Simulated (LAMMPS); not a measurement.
System: a symmetric tilt boundary about [1-10] in Cu (fcc), boundary plane (113) of one grain on (-1-13) of the other.

Computed with classical force field (static), pair style eam/alloy, file AlCu.eam.alloy (LAMMPS).

- boundary energy (lowest found): 0.298 J/m²
- excess volume: 0.16 Å
- Σ: 11
- rotation about the axis: 50.48 °
- disorientation (full cubic symmetry): 50.48 °
- largest excess energy of an atom: 0.075 eV
- lattice constant at 0 K: 3.615 Å
- cost: very roughly 90 core-seconds

Potential: file AlCu.eam.alloy of the LAMMPS distribution; its header cites Cai and Ye, Phys Rev B, 54, 8398-8410 (1996).
